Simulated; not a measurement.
A geometry from early in the relaxation of SiH3 on the 1x1 (10-10) surface of wurtzite AlN (cut with top plane Al + N), one in a 2x1 cell, started at the site 'top N'.

```
CELL_PARAMETERS angstrom
      6.26051     0.00000     0.00000
      0.00000     5.01816     0.00000
      0.00000     0.00000    28.50000
ATOMIC_POSITIONS crystal
  Al 0.25000 0.02241 0.35083
  Al 0.75000 0.02241 0.35083
  N  0.25000 0.37314 0.34316
  N  0.75000 0.37314 0.34316
  Al 0.00000 0.48987 0.37024
  Al 0.50000 0.48987 0.37024
  N  0.00000 0.87145 0.37292
  N  0.50000 0.87145 0.37292
  Al 0.00000 0.99850 0.43815
  Al 0.50000 0.99850 0.43815
  N  0.00000 0.37756 0.43675
  N  0.50000 0.37756 0.43675
  Al 0.25000 0.49439 0.46754
  Al 0.75000 0.49439 0.46754
  N  0.25000 0.87668 0.46832
  N  0.75000 0.87668 0.46832
  Al 0.25000 0.99439 0.53246
  Al 0.75000 0.99439 0.53246
  N  0.25000 0.37668 0.53168
  N  0.75000 0.37668 0.53168
  Al 0.00000 0.49850 0.56185
  Al 0.50000 0.49850 0.56185
  N  0.00000 0.87756 0.56325
  N  0.50000 0.87756 0.56325
  Al 0.00000 0.98987 0.62976
  Al 0.50000 0.98987 0.62976
  N  0.00000 0.37145 0.62708
  N  0.50000 0.37145 0.62708
  Al 0.25000 0.52241 0.64917
  Al 0.75000 0.52241 0.64917
  N  0.25000 0.87314 0.65684
  N  0.75000 0.87314 0.65684
  Si 0.25000 0.87314 0.72140
  H  0.47362 0.87314 0.73894
  H  0.13819 0.11475 0.73894
  H  0.13819 0.63153 0.73894
```

Model: 36-atom slab, 8.9 Å thick at the start under the adsorbate (thin: gaps and levels are the slab's own), 3x4x1 mesh, Fermi-Dirac 0.01 eV, dipole correction, one frame; no symmetry held; spin-polarised, no spin-orbit, no U, no dispersion correction.

Question: Which of the free atoms feel forces over three tenths of the largest in PBE run with an electronic-structure code, and what are they? Held atoms (counted from 1): 1, 2, 3, 4, 5, 6, 7, 8, 9, 10, 11, 12, 13, 14, 15, 16.

Answer: 

```csv
atom,Fx (eV/Å),Fy,Fz
Al29,0.33,-3.03,1.24
Al25,-1.47,0.94,-1.02
Al26,1.45,1.00,-0.96
N31,-0.16,1.18,1.40
N28,0.08,0.09,-1.01
```
